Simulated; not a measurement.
**Element substitutions in Sb**

Base system: Sb in the A7 type structure (space group R-3m, No. 166; a = 4.328 Å, c = 11.344 Å (hexagonal axes); layered).

Each row replaces one element on all its sites; cell and atoms are relaxed.

Computed with DFT with r2SCAN+rVV10, PAW potentials and a 500 eV plane-wave cutoff, without spin-orbit coupling.

Candidates:
(a) Sb → As
(b) Sb → Te
(c) Sb → Cr

Base values:

- Shortest interatomic distance: 2.920 Å

Order them by shortest interatomic distance, lowest first.

(c) Sb → Cr (2.419 Å), (a) Sb → As (2.517 Å), (b) Sb → Te (3.169 Å)

No phonon test of stability was made. As relaxed here, Cr is a hypothetical phase, not in the database extracts checked. For Te in this form, whether it has been made was not checked. Starting moments died away, wholly or in part, for Sb → Cr; another magnetic solution may exist. All final runs are without spin polarisation. Te and Cr changed shape or symmetry markedly on relaxing and may have left the parent's structure type. This is not the structure that Te has at room temperature and ambient pressure.
